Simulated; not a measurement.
Consider interstitial Li in spinel MgAl2O4, charge state +1. The step: a concerted move, in which Li travels most; the atom moves 2.86 Å along (0.00, -0.25, -0.25) of the unit cell; the moving atom starts with neighbours 2 Mg at 2.06; 2 O at 2.07, O at 2.08, 2 O at 2.10, O at 2.11 Å and ends with 2 Mg at 2.06; 2 O at 2.07, O at 2.08, 2 O at 2.10, O at 2.11 Å. A PBE band (plane-wave PAW, the Γ point alone, 56 host sites, 42 SCF runs with any check of the saddle's order, static, no finite-size correction) gives a forward barrier of 0.51 eV. The saddle point's order was not checked, and it lies on a symmetry element of the cell, where a band can be held. The charge state is imposed; whether it is stable for some Fermi level was not computed. Sites that were not tried may lie lower.

Single points at the band's start and saddle point can refine it. Rough cost of one point, in units of the band's mean SCF on the same machine:

```csv
Level,Cost of one point
"PBE, a 2×2×2 k-point mesh shifted by half a step",about 6
"r2SCAN at 500 eV, the Γ point alone",about 3
```

Problem. Which of these move the barrier by more than 0.1 eV, and how far does each move it?

Solution. Not one does. PBE, a 2×2×2 k-point mesh shifted by half a step: +0.03 eV; r2SCAN at 500 eV, the Γ point alone: 0.00 eV. Each functional is compared with PBE at the same k-points.

The program is a code for electronic structure.
